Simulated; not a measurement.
Cell of (ZnSe)3/(CdSe)9 wurtzite (0001) superlattice on CdSe (ZnSe held in this type, which need not be the stable form), with its geometry taken from a PBE run:

```xyz
24
Lattice="4.3828 0.0000 0.0000 -2.1914 3.7956 0.0000 0.0000 0.0000 41.7294" Properties=species:S:1:pos:R:3 pbc="T T T"
Zn     0.0000     2.5304    -0.1426
Se     0.0000     2.5304     2.3512
Zn     2.1914     1.2652     3.0337
Se     2.1914     1.2652     5.5295
Zn     0.0000     2.5304     6.2065
Se     0.0000     2.5304     8.6976
Cd     2.1914     1.2652     9.5905
Se     2.1914     1.2652    12.2745
Cd     0.0000     2.5304    13.1717
Se     0.0000     2.5304    15.8533
Cd     2.1914     1.2652    16.7482
Se     2.1914     1.2652    19.4294
Cd     0.0000     2.5304    20.3239
Se     0.0000     2.5304    23.0050
Cd     2.1914     1.2652    23.8993
Se     2.1914     1.2652    26.5804
Cd     0.0000     2.5304    27.4748
Se     0.0000     2.5304    30.1559
Cd     2.1914     1.2652    31.0505
Se     2.1914     1.2652    33.7319
Cd     0.0000     2.5304    34.6272
Se     0.0000     2.5304    37.3090
Cd     2.1914     1.2652    38.2106
Se     2.1914     1.2652    40.9009
```

Method: HSE06 (plane waves to 420 eV, PAW). Scalar-relativistic, without spin–orbit coupling. Its k-point mesh 6×6×1, Fermi–Dirac width 0.01 eV. HSE06 ran on meshes of its own (6×6×1); its edges and gaps are taken over the mesh and over extra points off it, mostly where PBE has its edges.

### Question
Give the plane-averaged electrostatic potential energy of an electron along the normal (the smooth PAW potential), about its mean over the cell.

### Answer
```json
[
 {"z (Å)": "0.000", "V (eV)": "-3.59"},
 {"z (Å)": "0.435", "V (eV)": "0.80"},
 {"z (Å)": "0.869", "V (eV)": "4.06"},
 {"z (Å)": "1.449", "V (eV)": "3.31"},
 {"z (Å)": "1.884", "V (eV)": "0.18"},
 {"z (Å)": "2.318", "V (eV)": "-2.45"},
 {"z (Å)": "2.753", "V (eV)": "-5.18"},
 {"z (Å)": "3.333", "V (eV)": "-2.03"},
 {"z (Å)": "3.767", "V (eV)": "2.20"},
 {"z (Å)": "4.202", "V (eV)": "4.29"},
 {"z (Å)": "4.637", "V (eV)": "3.17"},
 {"z (Å)": "5.071", "V (eV)": "0.06"},
 {"z (Å)": "5.651", "V (eV)": "-3.74"},
 {"z (Å)": "6.086", "V (eV)": "-5.39"},
 {"z (Å)": "6.520", "V (eV)": "-1.95"},
 {"z (Å)": "6.955", "V (eV)": "2.30"},
 {"z (Å)": "7.534", "V (eV)": "4.32"},
 {"z (Å)": "7.969", "V (eV)": "2.02"},
 {"z (Å)": "8.404", "V (eV)": "-0.34"},
 {"z (Å)": "8.839", "V (eV)": "-2.87"},
 {"z (Å)": "9.273", "V (eV)": "-4.68"},
 {"z (Å)": "9.853", "V (eV)": "-1.87"},
 {"z (Å)": "10.287", "V (eV)": "1.02"},
 {"z (Å)": "10.722", "V (eV)": "3.84"},
 {"z (Å)": "11.157", "V (eV)": "4.26"},
 {"z (Å)": "11.736", "V (eV)": "0.76"},
 {"z (Å)": "12.171", "V (eV)": "-1.23"},
 {"z (Å)": "12.606", "V (eV)": "-3.96"},
 {"z (Å)": "13.040", "V (eV)": "-4.18"},
 {"z (Å)": "13.620", "V (eV)": "-0.70"},
 {"z (Å)": "14.055", "V (eV)": "2.47"},
 {"z (Å)": "14.489", "V (eV)": "4.32"},
 {"z (Å)": "14.924", "V (eV)": "3.53"},
 {"z (Å)": "15.359", "V (eV)": "0.55"},
 {"z (Å)": "15.938", "V (eV)": "-2.45"},
 {"z (Å)": "16.373", "V (eV)": "-4.59"},
 {"z (Å)": "16.808", "V (eV)": "-3.02"},
 {"z (Å)": "17.242", "V (eV)": "-0.38"},
 {"z (Å)": "17.822", "V (eV)": "3.65"},
 {"z (Å)": "18.257", "V (eV)": "4.37"},
 {"z (Å)": "18.691", "V (eV)": "2.12"},
 {"z (Å)": "19.126", "V (eV)": "-0.25"},
 {"z (Å)": "19.561", "V (eV)": "-2.75"},
 {"z (Å)": "20.140", "V (eV)": "-4.38"},
 {"z (Å)": "20.575", "V (eV)": "-1.86"},
 {"z (Å)": "21.010", "V (eV)": "1.01"},
 {"z (Å)": "21.444", "V (eV)": "3.87"},
 {"z (Å)": "22.024", "V (eV)": "3.87"},
 {"z (Å)": "22.459", "V (eV)": "0.86"},
 {"z (Å)": "22.893", "V (eV)": "-1.13"},
 {"z (Å)": "23.328", "V (eV)": "-3.88"},
 {"z (Å)": "23.763", "V (eV)": "-4.16"},
 {"z (Å)": "24.342", "V (eV)": "-0.67"},
 {"z (Å)": "24.777", "V (eV)": "2.50"},
 {"z (Å)": "25.212", "V (eV)": "4.38"},
 {"z (Å)": "25.646", "V (eV)": "3.63"},
 {"z (Å)": "26.226", "V (eV)": "0.00"},
 {"z (Å)": "26.660", "V (eV)": "-2.35"},
 {"z (Å)": "27.095", "V (eV)": "-4.52"},
 {"z (Å)": "27.530", "V (eV)": "-2.99"},
 {"z (Å)": "27.965", "V (eV)": "-0.34"},
 {"z (Å)": "28.544", "V (eV)": "3.70"},
 {"z (Å)": "28.979", "V (eV)": "4.45"},
 {"z (Å)": "29.413", "V (eV)": "2.22"},
 {"z (Å)": "29.848", "V (eV)": "-0.16"},
 {"z (Å)": "30.428", "V (eV)": "-3.56"},
 {"z (Å)": "30.862", "V (eV)": "-4.33"},
 {"z (Å)": "31.297", "V (eV)": "-1.82"},
 {"z (Å)": "31.732", "V (eV)": "1.04"},
 {"z (Å)": "32.311", "V (eV)": "4.33"},
 {"z (Å)": "32.746", "V (eV)": "3.96"},
 {"z (Å)": "33.181", "V (eV)": "0.96"},
 {"z (Å)": "33.615", "V (eV)": "-1.03"},
 {"z (Å)": "34.050", "V (eV)": "-3.78"},
 {"z (Å)": "34.630", "V (eV)": "-3.27"},
 {"z (Å)": "35.064", "V (eV)": "-0.64"},
 {"z (Å)": "35.499", "V (eV)": "2.53"},
 {"z (Å)": "35.934", "V (eV)": "4.44"},
 {"z (Å)": "36.513", "V (eV)": "2.70"},
 {"z (Å)": "36.948", "V (eV)": "0.12"},
 {"z (Å)": "37.383", "V (eV)": "-2.19"},
 {"z (Å)": "37.817", "V (eV)": "-4.41"},
 {"z (Å)": "38.252", "V (eV)": "-2.97"},
 {"z (Å)": "38.832", "V (eV)": "0.62"},
 {"z (Å)": "39.266", "V (eV)": "3.66"},
 {"z (Å)": "39.701", "V (eV)": "4.44"},
 {"z (Å)": "40.136", "V (eV)": "2.25"},
 {"z (Å)": "40.715", "V (eV)": "-1.22"},
 {"z (Å)": "41.150", "V (eV)": "-4.41"},
 {"z (Å)": "41.585", "V (eV)": "-4.78"}
]
```
